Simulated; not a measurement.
The parent structure is AlAs in the zinc blende structure (space group F-43m, No. 216; a = 5.6765 Å).

Now apply this change: full substitution Al → Ga; the structure is relaxed again.

The values are results of DFT with r2SCAN, PAW potentials and a 500 eV plane-wave cutoff, no spin-orbit coupling, earlier PAW set, not measurements.

Base, band edges from the VBM (valence, conduction): X -2.22, 1.81; W -2.85, 4.72; L -0.85, 2.62; Γ 0.00, 2.63; K -1.84, 2.64; U -1.84, 2.64 eV.

Give the band edges at the high-symmetry points of the new zone, measured from its valence-band maximum.


```csv
point,valence edge (eV),conduction edge (eV)
Γ,0.00,0.97
X,-2.75,1.78
U,-2.32,2.29
K,-2.32,2.29
L,-1.17,1.36
W,-3.40,5.01
```

The gap is 0.97 eV, direct at Γ.

Stability against distortions was not tested.
